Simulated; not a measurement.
System: cubic perovskite CsPbF₃. Method: r²SCAN (plane waves, PAW).

Settings: plane-wave cutoff 560 eV, 8×8×8 k mesh, Fermi–Dirac smearing 0.01 eV, scalar-relativistic PAW data made under PBE.

Cell (measured lattice):

```xyz
5
Lattice="4.7748 0.0000 0.0000 0.0000 4.7748 0.0000 0.0000 0.0000 4.7748" Properties=species:S:1:pos:R:3 pbc="T T T"
Cs     2.3874     2.3874     2.3874
F      2.3874     0.0000     0.0000
F      0.0000     2.3874     0.0000
F      0.0000     0.0000     2.3874
Pb     0.0000     0.0000     0.0000
```

### Question
Predict the band gap and Γ–Γ gap.

### Answer

- band gap: 3.02 eV
- Γ–Γ gap: 8.89 eV

Note: cell and atoms aren't relaxed at this level (pressure 1.8 GPa).

Spin–orbit coupling is not included; with these elements it can move the gap by several tenths of an eV or more.

Computing time: around 50 core-seconds (rough).

The program is a quantum-chemistry and plane-wave code.
